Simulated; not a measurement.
Take AlAs in the zinc blende structure (space group F-43m, No. 216; a = 5.675 Å) as the base.

Now apply this change: the cell is scaled by 0.9821 in all directions; the atoms relax in the strained cell.

Levels (PAW): PBEsol (420 eV, no spin-orbit coupling); r2SCAN (500 eV, no spin-orbit coupling); HSE06 (420 eV, no spin-orbit coupling).

One geometry, relaxed with PBEsol, under each level:

Notes on the quantities. hole mass: degenerate bands, along [100]. Special points: HSE06 levels are given at Γ, X, K and U only, so L is missing there, not higher than Γ.

```tsv
level	band gap	lowest conduction level above the VBM at special points	electron mass	hole mass	pressure
PBEsol	1.25 eV	X 1.25 eV; K 2.12 eV; U 2.12 eV; L 2.26 eV	0.78 mₑ along k, 0.23 mₑ across (at X)	0.13, 0.46, 0.46 mₑ (at Γ)	4.39 GPa
r2SCAN	?	?	?	?	?
HSE06	2.00 eV	X 2.00 eV; K 2.91 eV; U 2.91 eV; Γ 3.36 eV	–	–	–
```

Task: Give the withheld r2SCAN results.

Result: 
- r2SCAN, band gap: 1.73 eV
- r2SCAN, lowest conduction level above the VBM at special points: X 1.73 eV; K 2.62 eV; U 2.62 eV; L 2.86 eV
- r2SCAN, electron mass: 0.77 mₑ along k, 0.23 mₑ across (at X)
- r2SCAN, hole mass: 0.16, 0.46, 0.46 mₑ (at Γ)
- r2SCAN, pressure: 4.77 GPa

Single points use the geometry relaxed with PBEsol. Their cutoffs differ, which shifts pressures a little. HSE06 was sampled on its mesh, a few special points and the semilocal edge points, so its gap is an upper bound. Masses are band curvatures over ±0.01 Å⁻¹ around the edge. Along k means along the line from Γ to the band edge. No phonon test of stability was made.
